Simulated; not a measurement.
Unnamed-code run on Sr2SeS (R-3m, 4 atoms in the cell): self-consistent single point.

Method of the run: LDA (PW92), PAW files made with PBE (plane waves; the unnamed code).

```
CELL_PARAMETERS angstrom
      2.20603     1.27365     7.21334
     -2.20603     1.27365     7.21334
      0.00000    -2.54731     7.21334
ATOMIC_POSITIONS crystal
  Sr 0.24718 0.24718 0.24718
  Sr 0.75282 0.75282 0.75282
  Se 0.00000 0.00000 0.00000
  S  0.50000 0.50000 0.50000
```

Reference input (self-consistent single point, DFT, PBEsol, plane waves, PAW files made with PBE): basis.ecutwfc = 30.9 Ry; kpoints.mp_grid.grid = 5 5 5; hamiltonian.xc = pbesol; hamiltonian.pseudopotentials = {kind: paw} (an earlier, softer set of the program's PAW files); scf.occupations.method = fermi_dirac; scf.occupations.width = 0.0037 Ry. This run's input differs from it in these lines:

Unnamed-code input:
```diff
@@ -16,3 +16,3 @@
 hamiltonian:
-  xc: pbesol
+  xc: lda
   pseudopotentials: { paw: { folder: ./paw }, kind: paw }
```

The program printed (abridged):

```
SCF iter   1: F=—  HF=-13151.548462 eV  |F-HF|=—  |Δ(HF+E_count)|=         —  Δρ=4.25e-2  dr2=4.31e0  ethr=3.10e-3  ⟨swp⟩=11.0  Hψ=3045  notcnv=0
all-band conjugate gradients solve this SCF's bands
preconditioner: auto → Resta (q_TF=auto, 2.285 Å⁻¹)
SCF iter   2: F=—  HF=-13150.247066 eV  |F-HF|=—  |Δ(HF+E_count)|=    1.30e0  Δρ=1.84e-2  dr2=6.12e-1  ethr=3.10e-3  ⟨swp⟩=3.5  Hψ=1217  notcnv=0  defer=11
   [... lines left out ...]
SCF iter   6: F=—  HF=-13149.982000 eV  |F-HF|=—  |Δ(HF+E_count)|=   1.06e-4  Δρ=1.00e-4  dr2=1.24e-5  ethr=9.91e-7  ⟨swp⟩=2.0  Hψ=865  notcnv=0  defer=16
SCF iter   7: F=—  HF=-13149.982005 eV  |F-HF|=—  |Δ(HF+E_count)|=   4.72e-6  Δρ=2.05e-5  dr2=6.59e-7  ethr=2.95e-8  ⟨swp⟩=2.0  Hψ=891  notcnv=0  defer=16
SCF iter   8: F=—  HF=-13149.982005 eV  |F-HF|=—  |Δ(HF+E_count)|=   2.86e-7  Δρ=8.12e-6  dr2=1.23e-7  ethr=2.38e-10  ⟨swp⟩=14.6  Hψ=3141  notcnv=0
SCF iter   9: F=-13149.982005 eV  HF=-13149.982005 eV  |F-HF|=8.37e-11  |Δ(HF+E_count)|=   1.60e-8  Δρ=1.15e-6  dr2=2.61e-9  ethr=2.38e-10  ⟨swp⟩=5.1  Hψ=1760  notcnv=0
SCF 1 converged in 9 iterations: F = -13149.982005 eV  dr2 = 2.61e-9
Free energy (F): -13149.982005 eV
Internal energy: -13149.982005 eV  (E = F + TS)
E sigma→0 (E₀):  -13149.982005 eV
Fermi energy:    6.602441 eV
--- Forces (eV/Å), atoms counted from 1 ---
  atom   1  Sr     0.00000000     0.00000000     0.02343368
  atom   2  Sr     0.00000000    -0.00000000    -0.02343368
  atom   3  Se     0.00000000     0.00000000    -0.00000000
  atom   4  S      0.00000000     0.00000000     0.00000000
--- Stress (GPa, compression-positive) ---
       -4.743226       0.000000       0.000000
        0.000000      -4.743226       0.000000
        0.000000       0.000000      -4.766078
  P = ⅓ Tr σ = -4.7508 GPa (-47.508 kbar)
  The stress holds the Pulay correction. Without it, at fixed plane waves, as pw.x and ABINIT print it: P = -4.7600 GPa
```

The run converged in 9 iterations. Against the reference run the pressure goes from -3.22 to -4.75 GPa, the largest force goes from 0.016 to 0.023 eV/Å and the gap on the mesh goes from 2.374 to 2.306 eV.

The starting cell comes from a database of computed structures (which also holds hypothetical and non-ambient phases and stackings), without a prior relaxation at this level. Its lattice was rescaled by a random factor within 2.5 % of one. With a pressure of about -5 GPa the cell is away from its equilibrium volume at this level. The unnamed code's pressure includes its estimate of the finite-basis (Pulay) stress.
